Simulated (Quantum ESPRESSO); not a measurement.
## A self-consistent single point of Y₃Si (Pm-3m, 4 atoms in the cell) with Quantum ESPRESSO

Level of theory: LDA (PW92), PseudoDojo standard norm-conserving (LDA) pseudopotentials (plane waves; Quantum ESPRESSO).

The input file:

```fortran
&CONTROL
 calculation = 'scf'
 prefix = 'pwscf'
 outdir = './out'
 pseudo_dir = './'
 tprnfor = .true.
 tstress = .true.
/
&SYSTEM
 ibrav = 1
 celldm(1) = 8.63307774
 nat = 4
 ntyp = 2
 ecutwfc = 75
 occupations = 'smearing'
 smearing = 'gaussian'
 degauss = 0.019992
/
&ELECTRONS
 conv_thr = 1.0d-10
/
ATOMIC_SPECIES
Y     88.9058  Y.upf
Si    28.0850  Si.upf
ATOMIC_POSITIONS {crystal}
Y     0.00000000    0.50000000    0.50000000
Y     0.50000000    0.00000000    0.50000000
Y     0.50000000    0.50000000    0.00000000
Si    0.00000000    0.00000000    0.00000000
K_POINTS {automatic}
6 6 6  0 0 0
```

Output, abridged:

```
     G-vector sticks info
     --------------------
     sticks:   dense  smooth     PW     G-vecs:    dense   smooth      PW
     Sum        1781    1781    509                56619    56619    8709

     bravais-lattice index     =            1
     lattice parameter (alat)  =       8.6331  a.u.
     unit-cell volume          =     643.4236 (a.u.)^3
     number of atoms/cell      =            4
     number of atomic types    =            2
     number of electrons       =        37.00
     number of Kohn-Sham states=           23
     kinetic-energy cutoff     =      75.0000  Ry
     charge density cutoff     =     300.0000  Ry
     scf convergence threshold =      1.0E-10
     mixing beta               =       0.7000
     number of iterations used =            8  plain     mixing
     Exchange-correlation= SLA  PW   NOGX NOGC
                           (   1   4   0   0   0   0   0)

     crystal axes: (cart. coord. in units of alat)
               a(1) = (   1.000000   0.000000   0.000000 )
               a(2) = (   0.000000   1.000000   0.000000 )
               a(3) = (   0.000000   0.000000   1.000000 )

     reciprocal axes: (cart. coord. in units 2 pi/alat)
               b(1) = (  1.000000  0.000000  0.000000 )
               b(2) = (  0.000000  1.000000  0.000000 )
               b(3) = (  0.000000  0.000000  1.000000 )

     ./Y.upf
     Pseudo is Norm-conserving + core correction, Zval = 11.0
     Using radial grid of 1724 points,  6 beta functions with:

     ./Si.upf
     Pseudo is Norm-conserving + core correction, Zval =  4.0
     Using radial grid of 1510 points,  6 beta functions with:

     atomic species   valence    mass     pseudopotential
     Y                11.00    88.90580     Y ( 1.00)
     Si                4.00    28.08500     Si( 1.00)

     48 Sym. Ops., with inversion, found

   Cartesian axes

     site n.     atom                  positions (alat units)
         1        Y      tau(   1) = (   0.0000000   0.5000000   0.5000000  )
         2        Y      tau(   2) = (   0.5000000   0.0000000   0.5000000  )
         3        Y      tau(   3) = (   0.5000000   0.5000000   0.0000000  )
         4        Si     tau(   4) = (   0.0000000   0.0000000   0.0000000  )

     number of k points=    20  Gaussian smearing, width (Ry)=  0.0200
                       cart. coord. in units 2pi/alat
        k(    1) = (   0.0000000   0.0000000   0.0000000), wk =   0.0092593
        k(    2) = (   0.0000000   0.0000000   0.1666667), wk =   0.0555556
        k(    3) = (   0.0000000   0.0000000   0.3333333), wk =   0.0555556
   [... 17 lines left out ...]

     Dense  grid:    56619 G-vectors     FFT dimensions: (  48,  48,  48)

     Initial potential from superposition of free atoms

     starting charge      36.9881, renormalised to      37.0000

     Self-consistent Calculation

     iteration #  1     ecut=    75.00 Ry     beta= 0.70
     Davidson diagonalization with overlap
     ethr =  1.00E-02,  avg # of iterations =  2.4

     Threshold (ethr) on eigenvalues was too large:
     Diagonalizing with lowered threshold

     Davidson diagonalization with overlap
     ethr =  8.91E-05,  avg # of iterations =  4.9

     total energy              =    -253.77178774 Ry
     estimated scf accuracy    <       0.03828370 Ry

     iteration #  2     ecut=    75.00 Ry     beta= 0.70
     Davidson diagonalization with overlap
     ethr =  1.03E-04,  avg # of iterations =  2.2

     total energy              =    -253.77854116 Ry
     estimated scf accuracy    <       0.00165312 Ry

     iteration #  3     ecut=    75.00 Ry     beta= 0.70
     Davidson diagonalization with overlap
     c_bands:  1 eigenvalues not converged
     c_bands:  1 eigenvalues not converged
     c_bands:  1 eigenvalues not converged
     ethr =  4.47E-06,  avg # of iterations =  7.3

     total energy              =    -253.77885386 Ry
     estimated scf accuracy    <       0.00016250 Ry

   [... 5 blocks of this kind left out ...]

     iteration #  9     ecut=    75.00 Ry     beta= 0.70
     Davidson diagonalization with overlap
     ethr =  1.25E-11,  avg # of iterations =  3.8

     total energy              =    -253.77890372 Ry
     estimated scf accuracy    <          1.1E-10 Ry

     iteration # 10     ecut=    75.00 Ry     beta= 0.70
     Davidson diagonalization with overlap
     ethr =  2.92E-13,  avg # of iterations =  5.3

     End of self-consistent calculation

          k = 0.0000 0.0000 0.0000 (  7075 PWs)   bands (ev):

   -30.8095 -30.5753 -30.5753 -11.3056 -11.3056 -11.3056 -10.6797 -10.6797
   -10.6797 -10.3314 -10.3314 -10.3314   3.2796   8.1515  10.0179  10.0179
    10.5661  10.5661  10.5661  11.1631  11.1631  11.1631  14.0379

          k = 0.0000 0.0000 0.1667 (  7028 PWs)   bands (ev):

   -30.7958 -30.5892 -30.5751 -11.2695 -11.2695 -11.2527 -10.6946 -10.6946
   -10.6873 -10.4096 -10.3579 -10.3579   3.4711   8.3271   9.3602  10.2589
    10.2589  10.3146  10.6878  11.5072  11.5546  11.5546  14.2831

   [... 18 blocks of this kind left out ...]

     the Fermi energy is    11.4822 ev

!    total energy              =    -253.77890372 Ry
     estimated scf accuracy    <          1.4E-11 Ry
     smearing contrib. (-TS)   =      -0.01155683 Ry
     internal energy E=F+TS    =    -253.76734689 Ry

     The total energy is F=E-TS. E is the sum of the following terms:
     one-electron contribution =     -49.49718754 Ry
     hartree contribution      =      37.99430475 Ry
     xc contribution           =     -50.90373381 Ry
     ewald contribution        =    -191.36073029 Ry

     convergence has been achieved in  10 iterations

     Forces acting on atoms (cartesian axes, Ry/au):

     atom    1 type  1   force =     0.00000000    0.00000000    0.00000000
   [... zero for the other atoms too ...]

     Total force =     0.000000     Total SCF correction =     0.000000

          total   stress  (Ry/bohr**3)                   (kbar)     P=      -14.42
  -0.00009800   0.00000000   0.00000000          -14.42        0.00        0.00
   0.00000000  -0.00009800   0.00000000            0.00      -14.42        0.00
   0.00000000   0.00000000  -0.00009800            0.00        0.00      -14.42

   JOB DONE.
```

The run converged in 10 iterations.

The starting cell comes from a database of computed structures (which also holds hypothetical and non-ambient phases and stackings), without a prior relaxation at this level. Its lattice was rescaled by a random factor within 2.5 % of one.
